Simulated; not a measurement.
Terminations of the (0001) surface of 4H silicon carbide (Si plane on top), measured from the surface 'H on every top atom'. Atoms come from or go to: B: alpha boron, Bi: rhombohedral Bi, C: graphite, Ga: alpha gallium, H: ½ H2(g), Sb: rhombohedral Sb, Si: silicon. ΔE is the energy of forming the row's surface from that one (negative: more stable at these reservoirs); the vacuum level's shift is aligned on the shared bottom. No zero-point or thermal terms. These are constructed structures in small cells; real faces may alloy, dewet or reconstruct in larger ones, and not all known structures of the face are among them. Slabs of about 10 Å, Fermi-Dirac smearing of 0.025 eV. Bottom of the slabs: H caps. Relaxed from the named starts with such symmetry as they have, on meshes of like density; energies extrapolated to zero smearing; spin only where a row says so; no spin-orbit coupling, no U. Brackets mark spin-polarised runs, whose order is one that fits the cell. Where a second, spin-polarised start was run, the lower counts. A dash marks a value that is undefined for that row (no clear gap, or no work function of a gapped slab) or was not read reliably on its mesh.

Method: PBE (plane waves to 420 eV, PAW).

```json
[
 {"surface": "2x2 Si adatom at T4", "atoms added per 1x1": "-1 H, +0.25 Si", "ΔE per 1x1 (eV)": "1.26", "slab gap (eV)": "–", "shift of the vacuum level (eV)": "-0.28", "work function (eV)": "–"},
 {"surface": "(√3x√3)R30° Sb adatom at T4", "atoms added per 1x1": "-1 H, +0.333 Sb", "ΔE per 1x1 (eV)": "[?]", "slab gap (eV)": "1.89", "shift of the vacuum level (eV)": "-0.20", "work function (eV)": "–"},
 {"surface": "2x2 C adatom at T1 [spin, 4.0 μB a cell]", "atoms added per 1x1": "+0.25 C, -1 H", "ΔE per 1x1 (eV)": "2.66", "slab gap (eV)": "–", "shift of the vacuum level (eV)": "2.06", "work function (eV)": "6.39"},
 {"surface": "(√3x√3)R30° Ga adatom at T4", "atoms added per 1x1": "+0.333 Ga, -1 H", "ΔE per 1x1 (eV)": "0.96", "slab gap (eV)": "1.65", "shift of the vacuum level (eV)": "-0.81", "work function (eV)": "–"},
 {"surface": "2x2 Si vacancy", "atoms added per 1x1": "-1 H, -0.25 Si", "ΔE per 1x1 (eV)": "[?]", "slab gap (eV)": "–", "shift of the vacuum level (eV)": "-0.99", "work function (eV)": "–"},
 {"surface": "(√3x√3)R30° Sb adatom at H3", "atoms added per 1x1": "-1 H, +0.333 Sb", "ΔE per 1x1 (eV)": "0.82", "slab gap (eV)": "1.81", "shift of the vacuum level (eV)": "-0.13", "work function (eV)": "–"},
 {"surface": "2x2 Si adatom at H3", "atoms added per 1x1": "-1 H, +0.25 Si", "ΔE per 1x1 (eV)": "1.23", "slab gap (eV)": "–", "shift of the vacuum level (eV)": "0.92", "work function (eV)": "–"},
 {"surface": "(√3x√3)R30° Si adatom at H3 [spin, 1.0 μB a cell]", "atoms added per 1x1": "-1 H, +0.333 Si", "ΔE per 1x1 (eV)": "1.31", "slab gap (eV)": "0.53", "shift of the vacuum level (eV)": "-0.10", "work function (eV)": "–"},
 {"surface": "(√3x√3)R30° Bi adatom at T4", "atoms added per 1x1": "+0.333 Bi, -1 H", "ΔE per 1x1 (eV)": "0.74", "slab gap (eV)": "1.95", "shift of the vacuum level (eV)": "-0.70", "work function (eV)": "–"},
 {"surface": "2x2 Si adatom at T1 [spin start, no net moment]", "atoms added per 1x1": "-1 H, +0.25 Si", "ΔE per 1x1 (eV)": "1.85", "slab gap (eV)": "–", "shift of the vacuum level (eV)": "0.58", "work function (eV)": "–"},
 {"surface": "(√3x√3)R30° B adatom at T4", "atoms added per 1x1": "+0.333 B, -1 H", "ΔE per 1x1 (eV)": "1.26", "slab gap (eV)": "2.42", "shift of the vacuum level (eV)": "0.20", "work function (eV)": "–"},
 {"surface": "full Bi adlayer on top sites", "atoms added per 1x1": "+1 Bi, -1 H", "ΔE per 1x1 (eV)": "[?]", "slab gap (eV)": "–", "shift of the vacuum level (eV)": "-0.84", "work function (eV)": "–"}
]
```

Q: Some entries are withheld; supply them.

A: 
- (√3x√3)R30° Sb adatom at T4, ΔE per 1x1 (eV): 0.71
- 2x2 Si vacancy, ΔE per 1x1 (eV): 2.11
- full Bi adlayer on top sites, ΔE per 1x1 (eV): 0.80
